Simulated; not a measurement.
What strain tensor (xx, yy, zz, yz, xz, xy) = (+1.04, +0.63, +0.43, −1.22, +0.21, −0.57) % does to MoSe2

Consider MoSe$_{2}$ in the 2H-MoS2 type structure (space group P6_3/mmc, No. 194; a = 3.305 Å, c = 13.091 Å; layered, stacked along the Cartesian z axis). Axes: x lies along a and z along c of the hexagonal cell.

It is then changed as follows: strain tensor (xx, yy, zz, yz, xz, xy) = (+1.04, +0.63, +0.43, −1.22, +0.21, −0.57) %, atoms relaxed at fixed cell.

Calculations: r2SCAN+rVV10, no spin-orbit coupling, earlier PAW set. Settings: 11×11×3 k-points, 0.05 eV Fermi–Dirac smearing.

The volume per atom goes up by 0.43 Å³, from 20.64 Å³ to 21.07 Å³ and the space group changes from P6_3/mmc (No. 194) to P-1 (No. 2). The shortest interatomic distance rises by 0.25 pm (252.7 pm → 253.0 pm) and the energy rises by 3.3 meV/atom. The pressure (mean of the normal stresses, compression positive) goes from zero to -1.35 GPa and the band gap stays 0.98 eV. The gap character is indirect, Γ → k = (0.182, 0.182, 0) in the run's primitive reciprocal basis and the smallest direct gap increases by 0.051 eV (1.49 eV → 1.55 eV). The valence-band top at Γ (three highest levels, from the VBM) becomes 0.00, -0.97, -0.98 eV (base: 0.00, -0.98, -1.03 eV) and the largest internal atomic displacement amounts to 0.054 Å. The stress (xx, yy, zz, yz, xz, xy; compression positive) amounts to (-2.13, -1.62, -0.30, 0.32, -0.07, 0.74) GPa.

Final structure:

```yaml
crystal:
  lattice:
    - [3.33929, -0.01867, 0.00694]
    - [-1.68581, 2.88951, -0.03825]
    - [0.02749, -0.15906, 13.14771]
  atoms:
    - { symbol: Mo, position: [0.33549, 0.67059, 0.24996] }
    - { symbol: Mo, position: [0.66451, 0.32941, 0.75004] }
    - { symbol: Se, position: [0.32733, 0.64904, 0.62463] }
    - { symbol: Se, position: [0.66316, 0.32450, 0.12456] }
    - { symbol: Se, position: [0.67267, 0.35096, 0.37537] }
    - { symbol: Se, position: [0.33684, 0.67550, 0.87544] }
```

Stability against distortions was not tested. k-point labels follow each cell's own Brillouin zone.
